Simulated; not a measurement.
Start of a relaxation of fcc Ag (0 0 1) on zinc-blende ZnSe (0 0 1) (film strained to the substrate, started from cuts of the bulks and a machine-learned relaxation; slabs Se5Zn6 and Ag12, which can lie off the formulas), prepared with a machine-learned potential:

```xyz
23
Lattice="4.0549 0.0000 0.0000 0.0000 4.0549 0.0028 0.0000 2.0485 29.0780" Properties=species:S:1:pos:R:3 pbc="T T T"
Se     0.0000     2.0033     2.3798
Se     0.0000     2.0388     8.2073
Se     2.0275     4.0559     5.2843
Se     0.0000     1.9150    14.0140
Se     2.0274     4.0512    11.1333
Zn     0.0000     4.0502     3.8604
Zn     2.0274     1.8250     0.8775
Zn     0.0000     4.0646     9.6533
Zn     2.0275     2.0314     6.7610
Zn     0.0000     3.9127    15.5166
Zn     2.0274     2.0119    12.5516
Ag     0.0000     3.7822    19.5065
Ag     2.0275     1.7502    19.4981
Ag     2.0274     3.8113    17.2934
Ag     0.0000     1.7904    17.4136
Ag     0.0000     3.7448    23.8065
Ag     2.0274     1.7193    23.8051
Ag     2.0275     3.7488    21.6527
Ag     0.0000     1.7228    21.6516
Ag     0.0000     3.8039    28.0812
Ag     2.0274     5.8520    28.1545
Ag     2.0274     3.7702    25.9595
Ag     0.0000     5.7956    25.9716
```

These are PBE (plane waves to 420 eV, PAW) values and carry that method's errors. Spin–orbit coupling is left out; the runs are not spin-polarised. Its k-point mesh 8×8×1, Fermi–Dirac width 0.05 eV.

Held fixed: cell quantities a, b, gamma; free forces relaxed under 0.04 eV/Å.

Task: What does it relax into, and how much energy is released?

Result: The energy falls by 0.067 eV, and the end has space group Pm, which the start had and the run cannot lower.

```xyz
23
Lattice="4.0549 0.0000 0.0000 0.0000 4.0549 -0.0008 0.0000 2.0226 29.0256" Properties=species:S:1:pos:R:3 pbc="T T T"
Se     0.0000     1.8784     2.4324
Se     0.0000     1.8879     8.1798
Se     2.0275     3.9117     5.3109
Se     0.0000     1.8674    13.9274
Se     2.0275     3.9127    11.0479
Zn     0.0000     3.9105     3.8766
Zn     2.0275     1.8444     0.9064
Zn     0.0000     3.9163     9.6146
Zn     2.0275     1.8863     6.7453
Zn     0.0000     3.8834    15.4573
Zn     2.0275     1.8856    12.4825
Ag     0.0000     3.8489    19.4856
Ag     2.0275     1.8227    19.5100
Ag     2.0275     3.8572    17.3266
Ag     0.0000     1.8308    17.3488
Ag     0.0000     3.8432    23.7646
Ag     2.0275     1.8181    23.7612
Ag     2.0275     3.8458    21.6325
Ag     0.0000     1.8170    21.6275
Ag     0.0000     3.8526    28.0472
Ag     2.0275     5.8844    28.0615
Ag     2.0275     3.8490    25.9074
Ag     0.0000     5.8738    25.8823
```
